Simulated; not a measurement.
Input:

```xyz
2
Lattice="0.0000 2.4226 1.6073 2.4226 0.0000 1.6073 2.4226 2.4226 0.0000" Properties=species:S:1:pos:R:3 pbc="T T T"
Al     0.0000     0.0000     0.0000
N      1.2113     1.2113     0.8037
```

All values below come from r2SCAN with spin-orbit coupling, rigid bands (plane waves, PAW). Condition of this run: uniaxial stress along [001] of 22.5 GPa (compression positive) (the target of the relaxation). Cell: cell and atoms relaxed with PBEsol, then loaded as said. This is a hypothetical state: AlN in a zincblende-derived cell, strongly flattened along [001], not the stable wurtzite phase.

What conductivity effective mass do dilute holes have at 300 K?

1.80 (x), 1.80 (y), 0.32 (z) mₑ.

Predict the electron conductivity mass (n e² τ/σ) at 300 K, by direction if it differs.

0.72 (x), 0.72 (y), 0.28 (z) mₑ.

And the band gap?

3.98 eV at this level; semilocal functionals usually fall short of the measured gap.

Rigid bands, one relaxation time for all states, no polarons. Geometry: cell and atoms relaxed with PBEsol.
